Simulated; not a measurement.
A computed series for GeS: carrier doping

Consider GeS (space group Pnma, No. 62; a = 10.0966 Å, b = 3.6442 Å, c = 4.0194 Å; layered, stacked along the Cartesian x axis).

Carriers are added at fixed cell with a uniform background; the Fermi–Dirac width is that of 300 K.

Calculations: DFT with PBEsol-D3(BJ), PAW potentials and a 420 eV plane-wave cutoff, spin-orbit coupling left out.

Notes on the quantities. Fermi level from band edge: Fermi level relative to the doped band's edge (positive inside the band; to 0.05 eV).

```csv
variant,Fermi level from band edge,largest internal atomic displacement,gap between the host's bands
undoped,–,–,0.56 eV
electrons 2.0×10^21 cm⁻³,+0.60 eV,0.015 Å,0.51 eV
electrons 5.0×10^21 cm⁻³,+0.80 eV,0.040 Å,0.41 eV
electrons 7.0×10^21 cm⁻³,+0.90 eV,0.071 Å,0.33 eV
electrons 1.0×10^22 cm⁻³,+0.95 eV,0.127 Å,0.14 eV
holes 2.0×10^21 cm⁻³,+0.45 eV,0.022 Å,0.59 eV
holes 5.0×10^21 cm⁻³,+0.50 eV,0.018 Å,0.66 eV
holes 7.0×10^21 cm⁻³,+0.55 eV,0.036 Å,0.69 eV
holes 1.0×10^22 cm⁻³,+0.60 eV,0.052 Å,0.75 eV
```

Charged cell with a jellium background: band edges are those of the host's band count, energies are not comparable with the neutral cell, and many-body gap narrowing is missing. No phonon test of stability was made. The D3 term's C6 switches between coordination references near this geometry, which can add small steps to energies.
